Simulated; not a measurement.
**A computed series for Mg2Sn: response to strain**

The reference is Mg2Sn (space group Fm-3m, No. 225; relaxed with 0.1 eV smearing).

```xyz
3
Lattice="0.0000 3.4088 3.4088 3.4088 0.0000 3.4088 3.4088 3.4088 0.0000" Properties=species:S:1:pos:R:3 pbc="T T T"
Mg     1.7044     1.7044     1.7044
Mg     5.1132     5.1132     5.1132
Sn     0.0000     0.0000     0.0000
```

Cartesian axes are those of the cell as printed.

Strains are applied to the cell and any free atomic positions relax; under biaxial strain the out-of-plane vector relaxes too.

Calculations: PBE, without spin-orbit coupling.

Candidates:
(a) biaxial strain −1.50 %, plane normal [001], relaxed out of plane
(b) biaxial strain −2.50 %, plane normal [001], relaxed out of plane
(c) biaxial strain +0.50 %, plane normal [001], relaxed out of plane
(d) biaxial strain −2.00 %, plane normal [001], relaxed out of plane
(e) biaxial strain −1.00 %, plane normal [001], relaxed out of plane

Question: Order them by out-of-plane strain, lowest first.

Answer: (c) biaxial strain +0.50 %, plane normal [001], relaxed out of plane (-0.37 %), (e) biaxial strain −1.00 %, plane normal [001], relaxed out of plane (+0.73 %), (a) biaxial strain −1.50 %, plane normal [001], relaxed out of plane (+1.09 %), (d) biaxial strain −2.00 %, plane normal [001], relaxed out of plane (+1.46 %), (b) biaxial strain −2.50 %, plane normal [001], relaxed out of plane (+1.82 %)

No phonon test of stability was made.
